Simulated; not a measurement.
ZnS (I-4m2), the program with PBE with spin-orbit coupling, rigid bands: Condition of this run: uniaxial stress along [001] of -3 GPa (compression positive) (the target of the relaxation). band gap 2.06 eV, N_c = 1.91e18 cm⁻³ and N_v = 2.65e19 cm⁻³ at 300 K, conductivity masses along z (a = (0.00, 2.63, 2.80) Å; b = (2.63, 0.00, 2.80) Å; c = (2.63, 2.63, 0.00) Å) of 0.185 mₑ (electrons) and 0.787 mₑ (holes). Take k_BT = 0.02585 eV.

**Question.** A film of it is 8 nm thick, with its normal along the direction named. Estimate the confinement energies in an infinite well.

**Answer.** ħ²π²/(2m t²) = 0.376 eV·nm²/(m/mₑ × t²) gives 31.8 meV for electrons and 7.47 meV for holes, so the gap would widen to about 2.10 eV. Finite barriers and nonparabolic bands lower this, and with several valleys or bands the heaviest mass along the normal sets the lowest level, not this average.

**Question.** What thermal injection velocity √(2k_BT/πm) limits a ballistic channel along the direction named?

**Answer.** 1.25e7 cm/s for electrons and 6.06e6 cm/s for holes, a ratio of √(m_h/m_e) = 2.06, for dilute carriers.

**Question.** Find the intrinsic carrier density and the intrinsic Fermi level.

**Answer.** n_i = √(N_c N_v) exp(−E_g/2k_BT) = 7.11e18 × exp(−39.84) = 3.5e1 cm⁻³. The level lies (k_BT/2) ln(N_v/N_c) = 34 meV from mid-gap (positive towards the conduction band). Each 0.1 eV added to the gap lowers n_i by a factor of 6.9.

Rigid, parabolic bands with the computed gap; masses take one relaxation time for all states. Geometry: cell and atoms relaxed with PBEsol.
